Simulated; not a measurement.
Base system: GaN in the zinc blende structure (space group F-43m, No. 216; a = 4.549 Å). Axes: x, y, z lie along the cube axes.

All numbers come from plane-wave PAW DFT at the PBE level (unnamed code 420 eV), scalar-relativistic without spin-orbit coupling.

Base values:

```
Item                                        Result
-----------------------------  -------------------
Valence-band top at Γ          0.00, 0.00, 0.00 eV
Band gap                                   1.54 eV
Shortest interatomic distance             197.0 pm
```

Perturbation: the cell is compressed by 0.50 % along z with no lateral relaxation, atoms relaxed at fixed cell.

**Question.** What does the calculation give for the stress after the change?

**Answer.** The stress (xx, yy, zz, yz, xz, xy; compression positive) amounts to (0.67, 0.67, 1.28, 0.00, 0.00, 0.00) GPa.

**Question.** What does the calculation give for the valence-band top at Γ after the change?

**Answer.** The valence-band top at Γ (three highest levels, from the VBM) changes from 0.00, 0.00, 0.00 eV to 0.00, -0.02, -0.02 eV.

**Question.** Predict the new band gap.

**Answer.** The band gap rises by 0.02 eV, from 1.54 eV to 1.56 eV.

**Question.** What happens to the shortest interatomic distance?

**Answer.** The shortest interatomic distance falls by 0.33 pm, from 197.0 pm to 196.6 pm.

The cells carry an imposed strain or load. Stability against distortions was not tested. This is not the structure that GaN has at room temperature and ambient pressure.
